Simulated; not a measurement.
Take C in the graphite type structure (space group P6_3/mmc, No. 194; a = 2.4583 Å, c = 6.5635 Å; layered, stacked along the Cartesian z axis) as the base. Axes: x lies along a and z along c of the hexagonal cell.

Computed with PBEsol-D3(BJ), spin-orbit coupling left out.

For the base:

```
Item                             Value
-----------------------------  -------
Shortest interatomic distance  1.419 Å
Pressure                       0.0 GPa
Band gap                          zero
```

Now apply this change: tensile biaxial strain of 3.41 % in the plane normal to [001], as in epitaxy on a mismatched substrate; the out-of-plane cell vector and the atoms relax.

What happens to the pressure?

The pressure (mean of the normal stresses, compression positive) goes from zero to -25.5 GPa.

What happens to the band gap?

The band gap stays zero.

Both cells were solved on a Γ-centred 15 × 15 × 5 k-mesh. Stability against distortions was not tested.
